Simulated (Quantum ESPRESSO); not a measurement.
# Input and output of a self-consistent single point for MgAu (Pm-3m, 2 atoms in the cell) (Quantum ESPRESSO)

Level of theory: PBEsol, PseudoDojo standard norm-conserving (PBESOL) pseudopotentials (plane waves; Quantum ESPRESSO).

Input:

```fortran
&control
    calculation = 'scf',
    prefix = 'mgau',
    outdir = './work',
    pseudo_dir = './',
    verbosity = 'high',
    tprnfor = .true.,
    tstress = .true.,
/
&system
    ibrav = 1,
    A = 3.238513000,
    nat = 2,
    ntyp = 2,
    ecutwfc = 85,
    occupations = 'smearing',
    smearing = 'gauss',
    degauss = 0.0073499,
/
&electrons
    conv_thr = 1e-10,
/
ATOMIC_SPECIES
Mg    24.3050  Mg.upf
Au   196.9666  Au.upf
ATOMIC_POSITIONS angstrom
Mg    1.619256500    1.619256500    1.619256500
Au    0.000000000    0.000000000    0.000000000
K_POINTS automatic
7 7 7  0 0 0
```

Output, abridged:

```
     G-vector sticks info
     --------------------
     sticks:   dense  smooth     PW     G-vecs:    dense   smooth      PW
     Sum        1005    1005    293                24207    24207    3887

     bravais-lattice index     =            1
     lattice parameter (alat)  =       6.1199  a.u.
     unit-cell volume          =     229.2100 (a.u.)^3
     number of atoms/cell      =            2
     number of atomic types    =            2
     number of electrons       =        29.00
     number of Kohn-Sham states=           19
     kinetic-energy cutoff     =      85.0000  Ry
     charge density cutoff     =     340.0000  Ry
     scf convergence threshold =      1.0E-10
     mixing beta               =       0.7000
     number of iterations used =            8  plain     mixing
     Exchange-correlation= PBESOL
                           (   1   4  10   8   0   0   0)

     crystal axes: (cart. coord. in units of alat)
               a(1) = (   1.000000   0.000000   0.000000 )
               a(2) = (   0.000000   1.000000   0.000000 )
               a(3) = (   0.000000   0.000000   1.000000 )

     reciprocal axes: (cart. coord. in units 2 pi/alat)
               b(1) = (  1.000000  0.000000  0.000000 )
               b(2) = (  0.000000  1.000000  0.000000 )
               b(3) = (  0.000000  0.000000  1.000000 )

     ./Mg.upf
     Pseudo is Norm-conserving, Zval = 10.0
     Using radial grid of 1510 points,  4 beta functions with:

     ./Au.upf
     Pseudo is Norm-conserving + core correction, Zval = 19.0
     Using radial grid of 1340 points,  7 beta functions with:

     atomic species   valence    mass     pseudopotential
     Mg               10.00    24.30500     Mg( 1.00)
     Au               19.00   196.96660     Au( 1.00)

     48 Sym. Ops., with inversion, found

     point group O_h (m-3m)
     there are 10 classes
   Cartesian axes

     site n.     atom                  positions (alat units)
         1        Mg     tau(   1) = (   0.5000000   0.5000000   0.5000000  )
         2        Au     tau(   2) = (   0.0000000   0.0000000   0.0000000  )

   Crystallographic axes

     site n.     atom                  positions (cryst. coord.)
         1        Mg     tau(   1) = (  0.5000000  0.5000000  0.5000000  )
         2        Au     tau(   2) = (  0.0000000  0.0000000  0.0000000  )

     number of k points=    20  Gaussian smearing, width (Ry)=  0.0073
                       cart. coord. in units 2pi/alat
        k(    1) = (   0.0000000   0.0000000   0.0000000), wk =   0.0058309
        k(    2) = (   0.0000000   0.0000000   0.1428571), wk =   0.0349854
        k(    3) = (   0.0000000   0.0000000   0.2857143), wk =   0.0349854
   [... 17 lines left out ...]

     Dense  grid:    24207 G-vectors     FFT dimensions: (  36,  36,  36)

     Initial potential from superposition of free atoms

     starting charge      28.9991, renormalised to      29.0000

     Self-consistent Calculation

     iteration #  1     ecut=    85.00 Ry     beta= 0.70
     Davidson diagonalization with overlap

---- Real-time Memory Report at c_bands before calling an iterative solver
            69 MiB given to the printing process from OS
            35 MiB allocation reported by mallinfo(arena+hblkhd)
------------------
     ethr =  1.00E-02,  avg # of iterations =  3.9

     Threshold (ethr) on eigenvalues was too large:
     Diagonalizing with lowered threshold

     Davidson diagonalization with overlap

---- Real-time Memory Report at c_bands before calling an iterative solver
            74 MiB given to the printing process from OS
            37 MiB allocation reported by mallinfo(arena+hblkhd)
------------------
     ethr =  5.86E-04,  avg # of iterations =  1.0

     total energy              =    -413.46062777 Ry
     estimated scf accuracy    <       0.17334178 Ry

     iteration #  2     ecut=    85.00 Ry     beta= 0.70
     Davidson diagonalization with overlap

---- Real-time Memory Report at c_bands before calling an iterative solver
            77 MiB given to the printing process from OS
            42 MiB allocation reported by mallinfo(arena+hblkhd)
------------------
     ethr =  5.98E-04,  avg # of iterations =  2.2

     total energy              =    -413.50685586 Ry
     estimated scf accuracy    <       0.19834175 Ry

     iteration #  3     ecut=    85.00 Ry     beta= 0.70
     Davidson diagonalization with overlap

---- Real-time Memory Report at c_bands before calling an iterative solver
            77 MiB given to the printing process from OS
            43 MiB allocation reported by mallinfo(arena+hblkhd)
------------------
     ethr =  5.98E-04,  avg # of iterations =  2.0

     total energy              =    -413.54458876 Ry
     estimated scf accuracy    <       0.00036087 Ry

   [... 4 blocks of this kind left out ...]

     iteration #  8     ecut=    85.00 Ry     beta= 0.70
     Davidson diagonalization with overlap

---- Real-time Memory Report at c_bands before calling an iterative solver
            81 MiB given to the printing process from OS
            47 MiB allocation reported by mallinfo(arena+hblkhd)
------------------
     ethr =  9.14E-11,  avg # of iterations =  2.0

     total energy              =    -413.54468923 Ry
     estimated scf accuracy    <          1.6E-09 Ry

     iteration #  9     ecut=    85.00 Ry     beta= 0.70
     Davidson diagonalization with overlap

---- Real-time Memory Report at c_bands before calling an iterative solver
            82 MiB given to the printing process from OS
            47 MiB allocation reported by mallinfo(arena+hblkhd)
------------------
     ethr =  5.40E-12,  avg # of iterations =  2.0

     End of self-consistent calculation

          k = 0.0000 0.0000 0.0000 (  2969 PWs)   bands (ev):

   -91.7974 -60.8150 -43.0724 -43.0724 -43.0724 -27.7799 -27.7799 -27.7799
     5.2662   8.6516   8.6516  10.4966  10.4966  10.4966  20.0230  20.0230
    20.0230  23.6219  23.6219

     occupation numbers
     1.0000   1.0000   1.0000   1.0000   1.0000   1.0000   1.0000   1.0000
     1.0000   1.0000   1.0000   1.0000   1.0000   1.0000   0.0000   0.0000
     0.0000   0.0000   0.0000

          k = 0.0000 0.0000 0.1429 (  3014 PWs)   bands (ev):

   -91.7973 -60.8149 -43.0776 -43.0720 -43.0720 -27.7830 -27.7798 -27.7798
     5.5951   8.7049   8.8099  10.3450  10.3450  10.5138  17.8731  20.4706
    20.4706  23.3203  24.3992

     occupation numbers
     1.0000   1.0000   1.0000   1.0000   1.0000   1.0000   1.0000   1.0000
     1.0000   1.0000   1.0000   1.0000   1.0000   1.0000   0.0000   0.0000
     0.0000   0.0000   0.0000

   [... 18 blocks of this kind left out ...]

     the Fermi energy is    14.6498 ev

!    total energy              =    -413.54468923 Ry
     estimated scf accuracy    <          2.0E-11 Ry
     smearing contrib. (-TS)   =      -0.00028031 Ry
     internal energy E=F+TS    =    -413.54440891 Ry

     The total energy is F=E-TS. E is the sum of the following terms:
     one-electron contribution =    -181.69552746 Ry
     hartree contribution      =      97.57512844 Ry
     xc contribution           =     -65.90187458 Ry
     ewald contribution        =    -263.52213532 Ry

     convergence has been achieved in   9 iterations

     Forces acting on atoms (cartesian axes, Ry/au):

     atom    1 type  1   force =     0.00000000    0.00000000    0.00000000
     atom    2 type  2   force =     0.00000000    0.00000000    0.00000000

     Total force =     0.000000     Total SCF correction =     0.000000

          total   stress  (Ry/bohr**3)                   (kbar)     P=       12.32
   0.00008376   0.00000000   0.00000000           12.32        0.00        0.00
   0.00000000   0.00008376   0.00000000            0.00       12.32        0.00
   0.00000000   0.00000000   0.00008376            0.00        0.00       12.32

   JOB DONE.
```

The run converged in 9 iterations.

The starting cell comes from a database of computed structures (which also holds hypothetical and non-ambient phases and stackings), without a prior relaxation at this level. Its lattice was rescaled by a random factor within 2.5 % of one.
